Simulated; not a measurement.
Starting geometry of a relaxation of a model of amorphous silicon (Si144), as an ab initio quench left it, thermal displacements included (the thermostat lags, so the frame can be far hotter than the set 300 K). It is a model cell: composition and starting density were chosen by hand, and all elements were melted together.

```
Si
1.0
   14.22719     0.00000     0.00000
    0.00000    14.22719     0.00000
    0.00000     0.00000    14.22719
Si
144
Cartesian
  9.36228  14.22507   2.16725
  0.61740   2.94625   5.83309
  5.11175   2.22034   7.04176
 13.20252   0.69533   2.24672
  0.38251   4.29175  13.31599
  1.05312   9.13302   3.27207
 13.92205   5.22520   2.89268
  7.48116  10.84567  10.86547
  0.16398   7.10515   4.28401
 11.30709   6.19338  12.57084
  9.18726   5.78742  13.52391
 10.07897  12.23907  14.10126
  5.59377   5.16330  12.31706
 10.20580   2.70617   3.57180
  2.11668   6.72644   5.49928
 12.64305   9.28076   0.49811
 12.88854   7.00524  14.14640
  9.95657  12.04456   7.01513
  5.27270   7.05887   7.04676
  6.89938   1.54933   9.99552
  2.35598   4.48577   6.00673
  1.72925  13.32749   8.09154
 13.43734   5.45094   9.79406
  8.20954   7.36566   0.69202
  4.98694   8.60423   3.42663
  7.15065   3.07451   8.16431
  0.91368   1.71733   1.51965
  4.24887   7.10709  11.84152
  5.63277   4.50737   1.79628
  6.13496  12.17105   2.72191
  8.83850  12.76521   5.05253
  2.92042   6.04783  13.59641
 13.75197   2.02176   7.74834
  4.75335  11.56639   1.01610
 12.28377   2.15983   0.76337
  5.64696  12.09578   9.69689
 14.19381   2.05466  13.49098
  9.62391  10.98680  10.07209
  8.02590   1.77212   3.17055
 12.41869   4.01920   8.19792
  9.69426   1.95121  12.77427
  2.10871   4.56305  11.87276
  9.85330   6.50108   8.88614
  1.16280   4.07792   1.52163
  6.06705   6.30597   0.32316
  0.04570  11.46540  10.39245
  9.18612  10.73627   1.58778
  4.39274   9.61602  14.10619
  1.48428  11.57295  14.17905
  1.04037   7.70412  14.00496
 12.98381   3.56028   4.51016
  8.60976   9.43392  13.93501
  2.88708  12.02759   3.92877
  5.58617   5.18888   8.46860
  6.56182   9.89681  12.93420
 13.88624   9.90026   6.40195
  1.22645   8.30227   7.24287
 12.95461  13.22058   9.49620
  5.08909  10.42736   8.00508
 10.73936  13.40653   3.87037
  3.64768   1.05534   3.68188
 12.12419  10.44301  12.67904
 11.96794   5.89822   1.92512
  3.25676   4.81263   1.32015
 10.04538   9.84919   7.95717
 12.11501   8.66881   7.24975
 10.12509   1.40469   7.64286
 11.54100   2.29919  11.34340
  6.41483   0.80871  14.00123
 12.07730   1.38433   4.08317
  5.55583  14.21111   6.30481
 10.67351   2.93267   9.30097
 10.54840   0.60553   0.25430
  1.60088   5.53675   9.78421
 10.78666   3.87886   1.49571
  7.97447  11.02894   3.71901
  2.89946   2.18152   8.56878
 12.04849  14.10526  11.38368
  2.15750  11.59647   9.49609
 10.89717   7.49828   3.31709
  1.71991   1.05803   4.90871
  4.26855   3.20184   5.06596
  8.89535   3.65306   0.01190
  2.62751   7.72075  10.25058
  8.49035   8.19188   8.00369
  1.02107   0.86485  11.76128
 10.02270   9.61288  12.00918
  8.95800  13.72154   8.45185
 12.17851   7.17794   5.31675
  6.96182   2.66891   1.16403
  7.39426   7.33137   6.02077
 14.06859  10.97505   4.33450
  4.75776   9.14015   6.04196
  4.45712   6.61675   4.87034
  0.41697   0.62716   9.35624
  8.25960  12.72884  12.17096
 12.25177  12.77175  13.35619
  3.61927  12.25241  11.04575
 12.24808  12.95461   7.30939
  2.87217  10.56500  12.50759
  5.72733   4.90333   4.20004
  7.81730   0.78884  12.03163
  3.23068   0.56454   7.01011
  4.44779   7.77809   1.12569
  6.21427  12.22354  13.41617
  6.94986   5.29194  10.49347
 10.01925  13.23454  10.50423
 12.24430   0.82630   6.40226
  3.34801   0.34121  11.58852
  7.48150   0.49384   5.08595
  4.52522   1.92211  10.30511
  3.01244   0.85516   1.46567
  0.26109  12.76537  12.46019
  1.38963   8.72389  11.88995
  4.07542   3.32143  12.21538
  9.50676   4.00499   5.32786
  3.21010   4.58965   8.40231
  2.36009   7.04598   1.84054
  8.27817   7.00775  11.54167
  7.13615   8.91629   4.25990
 13.53931   9.29370  10.90691
  4.10012   1.21563  13.58628
  6.26534   8.15481  11.43368
 12.68974   4.47932  11.89998
  3.15248   9.65922   4.34180
  8.48477   7.28525   3.10407
  8.83338   4.43897   9.23584
 11.61344   4.95844   6.05089
  0.64605   9.72644   1.05799
  6.62858  14.00807   8.39766
 11.12913   9.65070   2.34454
  2.89581   9.45747   8.51297
  8.46299   2.27067   6.32920
 12.11727  11.52514   3.23290
 10.57442   7.62300  10.87743
  4.80130  13.23275   4.40781
  7.37764  13.31058   1.04728
  7.92502   5.57660   4.62656
  6.52100   9.01231   9.23546
  0.99120  13.00547   4.86392
 13.34218  12.61130   1.46720
 13.58811   7.82509   8.89400
  0.11401  12.22012   6.79057
  2.79214  12.68398   1.48647
```

These are PBE, scalar-relativistic without spin-orbit coupling (plane waves to 420 eV, PAW) values and carry that method's errors. Sampling: the zone centre alone; Fermi-Dirac width 0.05 eV; no spin polarisation. The cell may change its volume, not its shape.

Bonds are counted up to Si-Si 2.72 Å.

### Question
What does the relaxation do?

### Answer
The energy falls by 63 meV/atom in 12 steps, and the largest force component goes from 1.72 to 0.015 eV/Å. Self-consistency was reached. The volume changes by +1.5 %, to 2923.0 Å³ (the energy change holds a step of up to some meV/atom where a fresh plane-wave basis is taken at the new cell). Stress components of up to 0.7 GPa stay. Mean coordination at one set of cut-offs (metal atoms count anions alone where O, N, F or Cl are present): Si 4.06 to 4.08. A later run seeded with moments lost them.

### Question
How do the atoms move (Å, apart from the cell's own change and a common shift)?

### Answer

```tsv
atom	dx	dy	dz
Si93	-0.71	0.03	0.54
Si43	-0.50	0.09	0.45
Si49	-0.38	0.24	0.39
Si98	0.29	-0.10	0.35
Si12	-0.24	0.30	-0.23
Si35	-0.03	-0.38	-0.13
Si86	-0.05	-0.38	-0.04
Si77	0.38	0.02	0.00
Si100	-0.12	0.04	0.35
Si1	-0.13	-0.01	-0.34
Si76	0.00	0.17	-0.32
Si109	-0.03	-0.19	0.30
Si102	-0.19	0.28	-0.11
Si60	-0.05	0.01	-0.35
Si105	-0.30	0.12	-0.14
Si20	-0.29	0.05	-0.19
Si73	-0.15	0.01	-0.31
Si30	0.03	0.33	0.01
Si69	0.00	0.32	-0.04
Si37	0.06	-0.31	0.00
Si120	0.19	0.05	-0.25
Si5	-0.12	-0.28	-0.05
Si111	-0.12	-0.15	0.24
Si79	0.22	-0.09	0.19
Si110	0.26	0.14	0.02
Si137	-0.18	0.09	-0.21
Si132	-0.01	-0.11	0.27
Si97	-0.08	-0.23	-0.16
Si26	-0.13	0.22	-0.14
Si8	-0.03	0.11	-0.26
Si47	0.05	0.12	-0.25
Si59	0.05	-0.11	0.26
Si91	0.09	0.26	-0.06
Si41	-0.18	0.20	-0.09
Si141	-0.13	0.10	-0.23
Si75	0.22	-0.15	-0.08
Si62	0.06	-0.26	-0.08
Si61	0.07	0.24	0.11
Si96	-0.10	0.25	-0.02
Si78	-0.27	0.01	-0.03
Si19	0.09	0.10	-0.23
Si136	0.02	0.26	-0.03
Si144	-0.03	0.05	0.25
Si44	-0.18	-0.06	-0.18
Si134	-0.04	0.05	-0.25
Si22	0.12	-0.05	0.21
Si55	-0.08	0.21	-0.10
Si143	0.14	-0.04	0.18
Si139	0.22	0.01	0.08
Si71	0.19	0.12	0.06
Si119	-0.12	-0.19	-0.03
Si39	0.12	-0.10	-0.17
Si108	-0.16	0.06	0.14
Si38	0.14	-0.16	0.07
Si107	-0.18	-0.12	0.02
Si81	0.03	-0.19	0.11
Si122	0.01	0.09	0.20
Si116	0.11	0.15	-0.10
Si52	-0.21	-0.02	0.00
Si106	-0.09	-0.19	0.02
Si94	-0.13	0.11	-0.13
Si90	0.13	0.16	0.05
Si4	0.14	-0.09	0.13
Si128	0.19	-0.07	-0.07
Si124	0.06	-0.09	-0.18
Si113	0.04	-0.20	-0.02
Si70	-0.16	-0.10	0.09
Si127	-0.07	-0.13	0.14
Si131	-0.04	0.01	-0.20
Si84	0.05	-0.16	0.11
Si34	-0.04	0.18	0.08
Si31	0.16	-0.03	-0.11
Si130	0.07	-0.16	0.09
Si28	0.13	-0.14	0.01
Si74	0.13	-0.10	0.10
Si23	0.16	0.02	-0.11
Si13	-0.03	-0.13	0.14
Si48	0.09	0.16	0.05
Si133	0.07	0.16	0.07
Si10	0.16	-0.09	0.05
Si115	-0.04	-0.09	0.16
Si126	0.12	-0.03	-0.14
Si42	0.03	0.00	0.18
Si135	0.01	-0.09	0.15
Si11	0.08	0.03	-0.15
Si125	0.10	0.14	-0.04
Si32	0.01	0.16	-0.06
Si92	-0.11	-0.04	-0.13
Si51	0.17	-0.02	0.03
Si88	0.10	-0.13	-0.06
Si2	0.09	-0.14	0.04
Si101	-0.07	0.00	-0.16
Si53	0.10	0.07	0.11
Si21	0.09	-0.09	0.10
Si103	-0.15	-0.05	-0.04
Si83	0.13	0.06	0.08
Si140	-0.01	-0.16	0.02
Si15	-0.09	-0.07	0.11
Si14	0.00	0.06	-0.14
Si112	0.06	-0.01	0.14
Si65	0.14	0.04	0.03
Si7	0.02	-0.08	0.11
Si104	0.10	0.08	0.05
Si117	0.02	-0.10	-0.08
Si29	-0.12	-0.01	-0.04
Si129	0.01	-0.13	-0.03
Si56	0.11	0.07	0.02
Si87	-0.02	-0.09	0.09
Si24	0.01	-0.11	-0.06
Si18	0.10	-0.03	-0.07
Si33	-0.03	0.12	-0.01
Si64	-0.06	0.01	-0.11
Si50	-0.04	-0.11	-0.02
Si54	-0.07	0.09	-0.03
Si114	0.07	0.08	0.06
Si123	0.03	0.10	0.04
Si27	0.04	-0.05	-0.09
Si121	0.10	0.03	-0.03
Si138	-0.03	0.09	-0.05
Si57	0.00	-0.02	0.10
Si118	0.08	-0.05	-0.02
Si142	-0.05	-0.03	0.08
Si25	0.06	-0.07	-0.02
Si46	0.09	0.00	-0.01
Si17	0.02	-0.01	0.09
Si63	0.06	-0.04	-0.04
Si68	-0.08	0.02	0.03
Si85	-0.01	0.07	-0.04
Si40	0.01	0.07	-0.04
Si66	0.04	0.07	0.00
Si67	-0.04	-0.05	0.05
Si82	0.02	0.07	-0.02
Si80	0.04	0.04	-0.04
Si3	-0.03	0.03	-0.05
Si6	0.04	0.02	0.04
Si9	0.02	0.02	-0.06
Si45	0.02	-0.05	-0.01
Si89	0.03	0.01	0.04
Si58	0.02	-0.01	0.04
Si16	-0.01	-0.03	-0.03
Si99	0.01	-0.04	-0.01
Si95	0.00	-0.04	0.02
Si72	0.00	0.03	-0.02
Si36	-0.01	0.03	-0.01
```
